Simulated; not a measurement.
SiO2 (P3_221), PBEsol, rigid bands. Band gap 5.72 eV, N_c = 9.30e18 cm⁻³ and N_v = 1.04e21 cm⁻³ at 300 K, conductivity masses along x (a = (4.95, 0.00, 0.00) Å; b = (-2.47, 4.29, 0.00) Å; c = (0.00, 0.00, 5.44) Å) of 0.512 mₑ (electrons) and 9.54 mₑ (holes). Take k_BT = 0.02585 eV.

### Question
What thermal injection velocity √(2k_BT/πm) limits a ballistic channel along the direction named?

### Answer
7.52e6 cm/s for electrons and 1.74e6 cm/s for holes, a ratio of √(m_h/m_e) = 4.32, for dilute carriers.

### Question
A film of it is 2 nm thick, with its normal along the direction named. Estimate the confinement energies in an infinite well.

### Answer
ħ²π²/(2m t²) = 0.376 eV·nm²/(m/mₑ × t²) gives 184 meV for electrons and 9.85 meV for holes, so the gap would widen to about 5.91 eV. Finite barriers and nonparabolic bands lower this, and with several valleys or bands the heaviest mass along the normal sets the lowest level, not this average.

### Question
Find the intrinsic carrier density and the intrinsic Fermi level.

### Answer
n_i = √(N_c N_v) exp(−E_g/2k_BT) = 9.83e19 × exp(−110.63) = 8.8e-29 cm⁻³. The level lies (k_BT/2) ln(N_v/N_c) = 61 meV from mid-gap (positive towards the conduction band). Each 0.1 eV added to the gap lowers n_i by a factor of 6.9.

Rigid bands with the computed gap; masses take one relaxation time for all states. Spin-orbit coupling is left out; where it splits the top of the valence band, N_v and the p-type Seebeck coefficient come out somewhat high without it.
